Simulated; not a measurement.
Amorphous Si32O32, 64 atoms at 2.24 g/cm³, one PBE-relaxed geometry, zone centre. Methods: PBE, scalar-relativistic without spin-orbit coupling; r2SCAN, scalar-relativistic without spin-orbit coupling; HSE06, scalar-relativistic without spin-orbit coupling. Plane waves to 420 eV (r2SCAN 500 eV); exact exchange is cut at the cell's faces. PBE was run without spin polarisation, r2SCAN and HSE06 with it. Both of these ended with local moments that cancel (absolute magnetisation 1.6 and 1.8 μB per cell, total zero), so their shifts against PBE hold a change of spin state as well as of functional. The usual formal charges leave 64 electrons over, so the level spacing at the Fermi energy parts defect or band states and needn't be the band gap.

A CHGNet melt-quench gave the starting glass, which DFT then relaxed. O atoms were pushed apart under 1.9 Å during the dynamics, to hinder bonds among them. The hot cell started wider than the set density and was brought back towards it in steps. It is the lowest in DFT energy of 8 quenches. It is a model cell: composition and starting density were chosen by hand, and all elements were melted together. No dispersion term was used. Its density started from a set value of 2.23 and ended at 2.24 g/cm³. The quench (nominally 150 K/ps over its main leg) was far faster than any real one, so the model tends to hold more defects than a real film. Values belong to this one cell and scatter from quench to quench. Volume and shape were free in the relaxation. On a 2×2×2 Γ-centred mesh force components of up to 0.17 eV/Å stay, since the relaxation ran on the zone centre alone.

The relaxation ran on the zone centre alone. At PBE the level spacing at the Fermi energy is 0.51 eV on a 2×2×2 Γ-centred mesh, and the spacing at the zone centre alone 0.82 eV.

**Question.** What zone-centre spacing does r2SCAN give, roughly?

**Answer.** 0.78 eV (-0.05 eV against PBE).

**Question.** What zone-centre spacing does HSE06 give, roughly?

**Answer.** 1.14 eV (+0.32 eV against PBE).

The highest filled and the lowest empty state spread over these numbers of atoms (participation numbers): PBE: 15.0 and 12.0; r2SCAN: 16.1 and 17.9; HSE06: 15.1 and 16.4.
